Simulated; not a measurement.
# Effective masses and thermopower of GaN under load (space group Imm2)

```xyz
2
Lattice="0.0299 2.2565 2.1744 2.2565 0.0299 2.1744 2.2864 2.2864 0.0000" Properties=species:S:1:pos:R:3 pbc="T T T"
Ga     0.0000     0.0000     0.0100
N      1.1432     1.1432     1.0772
```

These are r2SCAN with spin-orbit coupling, rigid bands (plane waves, PAW) values and carry that method's errors. Condition of this run: biaxial stress in (110) of 8 GPa (compression positive) (the target of the relaxation). Cell: cell and atoms relaxed with PBEsol, then loaded as said.

| Property | Result |
|---|---|
| band gap | 2.23 eV |
| electron conductivity mass (300 K, dilute) | 0.196 (x), 0.196 (y), 0.188 (z) mₑ |
| hole conductivity mass (300 K, dilute) | 0.86 (x), 0.86 (y), 0.68 (z) mₑ |
| effective density of states N_c (300 K) | 2.1e18 cm⁻³ |
| effective density of states N_v (300 K) | 2.3e19 cm⁻³ |
| density-of-states mass, electrons | 0.194 mₑ |
| density-of-states mass, holes | 0.95 mₑ |
| Seebeck coefficient, n-type 1e19 cm⁻³, 300 K | -111 μV/K |
| best n-type power factor at 300 K for τ = 10 fs (best axis; densities from 1e16 to 1e21 cm⁻³ tried, whether or not they can be reached) | 1.75 μW/(cm·K²) at 1e19 cm⁻³ |
| Seebeck coefficient, p-type 1e19 cm⁻³, 300 K | 341 μV/K |
| best p-type power factor at 300 K for τ = 10 fs (best axis; densities from 1e16 to 1e21 cm⁻³ tried, whether or not they can be reached) | 15.4 μW/(cm·K²) at 3e20 cm⁻³ |

Rigid bands; masses and Seebeck coefficients take one relaxation time τ for all states and one kind of carrier; polarons and phonon drag are left out. x, y and z are the cubic axes of the unloaded crystal. Under this load the principal axes in the xy plane are [110] and [1-10], so the equal values along x and y don't mean that the masses are isotropic in that plane. Geometry: cell and atoms relaxed with PBEsol.

GaN under load (space group Imm2) is not the form stable at room temperature and pressure; it is zinc-blende GaN, a metastable form, whose cubic symmetry the load lowers to Imm2.
